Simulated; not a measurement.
A 33-atom cell of H interstitial in fcc Ir, charge 0, off equilibrium (a step of a relaxation). All values below come from PBE, PAW (plane waves to 420 eV). 6×6×6 shifted k-points, no spin polarisation. The relaxation began from host sites. No random moves were made, so the site's symmetry is held. Other starts of this defect can end lower.

```
33
Lattice="7.742 0.000 0.000 0.000 7.742 0.000 0.000 0.000 7.742" Properties=species:S:1:pos:R:3 pbc="T T T"
Ir     0.000     0.000     0.000
Ir     0.000     1.935     1.935
Ir     1.935     0.000     1.935
Ir     1.935     1.935     0.000
Ir     0.000     0.000     3.871
Ir     0.000     1.935     5.806
Ir     1.935     0.000     5.806
Ir     1.935     1.935     3.871
Ir     0.000     3.871     0.000
Ir     0.000     5.806     1.935
Ir     1.935     3.871     1.935
Ir     1.935     5.806     0.000
Ir     0.000     3.871     3.871
Ir     0.000     5.806     5.806
Ir     1.935     3.871     5.806
Ir     1.935     5.806     3.871
Ir     3.871     0.000     0.000
Ir     3.871     1.935     1.935
Ir     5.806     0.000     1.935
Ir     5.806     1.935     0.000
Ir     3.871     0.000     3.871
Ir     3.871     1.935     5.806
Ir     5.806     0.000     5.806
Ir     5.806     1.935     3.871
Ir     3.871     3.871     0.000
Ir     3.871     5.806     1.935
Ir     5.806     3.871     1.935
Ir     5.806     5.806     0.000
Ir     3.871     3.871     3.871
Ir     3.871     5.806     5.806
Ir     5.806     3.871     5.806
Ir     5.806     5.806     3.871
H      1.935     1.935     1.935
```

Question: Which atoms (counted from 1) feel the largest forces, and how much energy is released by the end of this relaxation?

Answer: 
```json
[
 {"atom": "Ir2", "Fx": "-1.06", "Fy": "0.00", "Fz": "0.00", "size (eV/Å)": "1.06"},
 {"atom": "Ir3", "Fx": "0.00", "Fy": "-1.06", "Fz": "0.00", "size (eV/Å)": "1.06"},
 {"atom": "Ir4", "Fx": "0.00", "Fy": "0.00", "Fz": "-1.06", "size (eV/Å)": "1.06"},
 {"atom": "Ir8", "Fx": "0.00", "Fy": "0.00", "Fz": "1.06", "size (eV/Å)": "1.06"},
 {"atom": "Ir11", "Fx": "0.00", "Fy": "1.06", "Fz": "0.00", "size (eV/Å)": "1.06"},
 {"atom": "Ir18", "Fx": "1.06", "Fy": "0.00", "Fz": "0.00", "size (eV/Å)": "1.06"}
]
```
Relaxation lowers the energy by 0.14 eV.
